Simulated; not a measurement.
## A computed series for IrO2: element substitutions

The parent structure is IrO₂ in the rutile structure (space group P4_2/mnm, No. 136; a = 4.529 Å, c = 3.180 Å).

Each row replaces one element on all its sites; cell and atoms are relaxed.

The values are results of plane-wave PAW DFT at the PBE level (unnamed code 420 eV), without spin-orbit coupling, earlier PAW set, not measurements.

```csv
change,band gap,density,shortest interatomic distance
base,zero,11.41 g/cm³,1.976 Å
Ir → Sn,0.68 eV,6.63 g/cm³,2.089 Å
Ir → Se,zero,5.05 g/cm³,2.058 Å
O → S,zero,7.94 g/cm³,2.342 Å
```

Whether these cells are dynamically stable was not tested. As relaxed here, SeO2 and IrS2 are hypothetical phases, not in the database extracts checked. No Hubbard U is applied, and correlation can decide whether such a compound is a metal. All final runs are without spin polarisation. IrS2 has a high density of states at the Fermi level and may be magnetic at this level. A zero or small gap of SeO2 can be the functional's error rather than a property of the material.
